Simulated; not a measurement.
**GaCuSe2: response to strain**

Take GaCuSe$_{2}$ in the chalcopyrite structure (space group I-42d, No. 122; a = 5.672 Å, c = 11.263 Å) as the base. Axes: x, y, z lie along a, b, c of the conventional cell.

Strains are applied to the cell and any free atomic positions relax; under biaxial strain the out-of-plane vector relaxes too.

Levels (PAW): PBE (420 eV, without spin-orbit coupling); r2SCAN (500 eV, no SOC).

The base cell above is that of PBE; each level relaxes its own structures.

Notes on the quantities. pressure: mean of the normal stresses, compression positive.

```tsv
case	pressure, PBE	pressure, r2SCAN
biaxial strain −0.62 %, plane normal [001], relaxed out of plane	0.3 GPa	0.4 GPa
biaxial strain +2.13 %, plane normal [001], relaxed out of plane	-1.0 GPa	-1.1 GPa
isotropic strain −4.67 %	12.2 GPa	14.1 GPa
isotropic strain −3.63 %	8.7 GPa	10.1 GPa
uniaxial strain ε_xx = −5.24 %	3.6 GPa	4.2 GPa
uniaxial strain ε_yy = −0.81 %	0.5 GPa	0.6 GPa
uniaxial strain ε_zz = −3.32 %	2.2 GPa	2.5 GPa
tensor shear ε_xy = −3.86 %	0.1 GPa	0.1 GPa
```

The two levels differ by at most about 1.9 GPa. They put the cases in the same order.

Whether these cells are dynamically stable was not tested. All final runs are without spin polarisation.
